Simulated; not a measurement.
Start from BP in the zinc blende structure (space group F-43m, No. 216).

BP is taken in the cubic space group F-43m (No. 216), the zinc blende structure, Pearson symbol cF8. Lattice parameters: a = 4.537 Å, b = 4.537 Å, c = 4.537 Å, α = 90.00°, β = 90.00°, γ = 90.00°. P on 4c has 4 B at 1.964 Å (tetrahedral). B on 4a sees 4 P at 1.964 Å (tetrahedral). (Neighbours: up to the widest gap in distance over summed covalent radii, below 1.35, at either atom.)
(The calculation used a cell of 2 atoms; values per cell refer to that cell.)

Calculations: r2SCAN (PAW; 500 eV plane waves; no spin-orbit coupling).

One change was made to it. Results:

The Fermi level relative to the doped band's edge (positive inside the band; to 0.05 eV) amounts to +0.35 eV; the gap between the host's bands drops by 0.01 eV, from 1.41 eV to 1.40 eV; the gap character remains indirect, Γ → a point along ⟨100⟩, 1.15 Å⁻¹ from Γ.

Task: What was done to the base?
A. holes 5.0×10^21 cm⁻³
B. electrons 5.0×10^21 cm⁻³
C. electrons 1.5×10^21 cm⁻³
D. holes 2.0×10^21 cm⁻³

Result: C, electrons 1.5×10^21 cm⁻³. For comparison, the Fermi level from band edge in the other runs: holes 2.0×10^21 cm⁻³ gives +0.45 eV; holes 5.0×10^21 cm⁻³ gives +0.80 eV; electrons 5.0×10^21 cm⁻³ gives +0.65 eV.

Carriers are added with a uniform compensating background; total energy and stress of such cells depend on the potential's zero and are not compared. No symmetry-breaking start was tried, so stability is untested.
